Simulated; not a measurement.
Defect: interstitial H in spinel MgAl2O4, charge state -1. Calculation: PBE, PAW (plane waves to 420 eV).

Cell of 56 host sites held at the relaxed PBE lattice; the Γ point alone; Fermi-Dirac width 0.01 eV, spin-restricted; finite-size errors left in. Energies are static. The charge state is imposed; whether it is stable for some Fermi level was not computed. Sites that were not tried may lie lower.

Barriers: single points on a 2×2×2 k-point mesh shifted by half a step at the bands' geometries.

Relaxed starting cell (atoms counted from 1):

```xyz
57
Lattice="8.1689 0.0000 0.0000 0.0000 8.1689 0.0000 0.0000 0.0000 8.1689" Properties=species:S:1:pos:R:3 pbc="T T T"
Mg     0.0485     0.0561     4.1375
Mg     2.0355     6.1275     2.0410
Al     3.0557     1.0267     3.0722
Al     5.1140     7.1589     3.0721
Al     7.1516     7.1591     1.0344
Al     1.0192     1.0267     1.0242
O      0.8979     7.2357     0.9147
O      2.9791     1.1481     1.1336
O      4.9944     0.9049     3.1485
O      1.1407     2.9865     1.1337
O      3.1633     7.2632     3.1764
O      2.9515     2.9588     2.9644
O      7.2281     0.9050     0.9148
O      1.1287     1.1360     2.8524
Mg     0.0028     4.0942     0.0076
Mg     1.9902     1.9974     6.0792
Al     3.0556     5.1009     7.1450
Al     5.0932     3.0630     7.1447
Al     7.1519     3.0629     5.1084
Al     1.0194     5.1109     5.1088
O      0.9099     3.2826     4.9993
O      2.9790     5.2206     5.2300
O      4.9929     5.0003     7.2689
O      1.1283     6.9392     5.2180
O      3.1608     3.1682     7.2500
O      2.9514     7.0515     7.0406
O      7.2283     5.0015     4.9871
O      1.1406     5.2205     7.0685
Mg     4.0871     0.0104     0.0076
Mg     6.1204     6.1275     6.1248
Al     7.1519     1.0267     7.1448
Al     1.0191     7.1593     7.1448
Al     3.0552     7.1594     5.1084
Al     5.1039     1.0261     5.1086
O      4.9943     7.2356     4.9871
O      6.9323     1.1359     5.2180
O      0.9096     0.9173     7.3648
O      5.2132     2.9862     5.2299
O      7.2557     7.2631     7.2528
O      7.0438     2.9589     7.0407
O      3.2757     0.9172     4.9990
O      5.2133     1.1480     7.0684
Mg     4.0871     4.0944     4.0924
Mg     6.1201     2.0432     2.0407
Al     7.1518     5.1214     3.0722
Al     1.0194     3.0629     3.0724
Al     3.0557     3.0631     1.0137
Al     5.1038     5.1110     1.0241
O      4.9929     3.1871     0.9132
O      7.0277     5.2219     1.1349
O      0.8979     5.0015     3.1489
O      5.2142     7.0349     1.1348
O      7.2561     3.1708     3.1764
O      7.0466     7.0538     2.9670
O      3.1797     5.0003     0.9133
O      5.2145     5.2217     2.9482
H      1.0197     1.0267     5.1084
```
Cell charge -1.

End state 1 differs by these moves (Å; atoms that move under 0.08 Å are left out):

```csv
atom,element,Δx,Δy,Δz
1,Mg,0.00,-0.10,-0.10
2,Mg,-0.05,0.06,0.06
7,O,0.01,0.03,-0.10
11,O,0.11,0.00,0.00
14,O,0.00,0.11,0.11
16,Mg,0.05,0.06,0.06
21,O,-0.01,-0.10,0.03
24,O,0.00,0.11,0.11
36,O,0.11,-0.01,-0.01
37,O,-0.01,0.03,-0.10
41,O,-0.11,0.00,0.00
51,O,0.01,-0.10,0.03
54,O,-0.11,-0.01,-0.01
57,H,0.00,-2.04,-2.04
```

Question: Estimate the forward and backward barriers to end state 1 that PBE, PAW returns for this input.

Answer: forward 0.39 eV, backward 0.39 eV; at the saddle point atom 57 has neighbours Al at 1.78; Mg at 1.85, Mg at 1.94; O at 1.99, O at 2.01 Å. The saddle point's order was not checked.
